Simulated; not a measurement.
Substrate model: Si(100) surface of dimers buckled in the p(2x2) pattern, one row of 4 dimers, 5 layers, bottom layer H-capped and fixed; cell 7.7 x 15.3 Å; about 6 Å thick over the host's atoms, 24 atoms held; the lower dihydride is canted and the layers over it are shifted sideways by a few tenths of an Å, alike in all states. Method: PBE-D3(BJ) (plane waves to 420 eV, PAW). k mesh 2 x 1 x 1. The slab states were run without spin polarisation. Results hold for this slab, coverage and mesh. No zero-point or entropy terms are included. Each state was relaxed from one prepared geometry.

One GeH4 a cell is brought to Si(100) with buckled dimers. Relaxed result near the molecule:

```
atom    x (Å)  y (Å)   z (Å)
------  -----  -----  ------
Si(7)   4.686  6.287   6.391
Si(30)  3.848  8.312   7.258
Ge(a0)  4.496  8.337  10.358
H(a1)   4.871  8.215   8.799
H(a2)   3.615  7.132  10.675
H(a3)   3.793  9.684  10.523
H(a4)   5.876  8.285  11.033
```

Problem. What is the energy change on arrival against the free GeH4 and the slab before, and how much of it is dispersion?

Solution. -0.46 eV (negative: bound); the D3 term gives -0.24 eV of it. Its closest contacts to the rest of the cell: H(a1)...Si(30) 1.85 Å, H(a1)...Si(7) 3.09 Å, Ge(a0)...Si(30) 3.17 Å. The molecule is still intact and has no full bond to the surface; its Ge-H(a1) bond, which points at Si(30), is slightly longer than the other three.
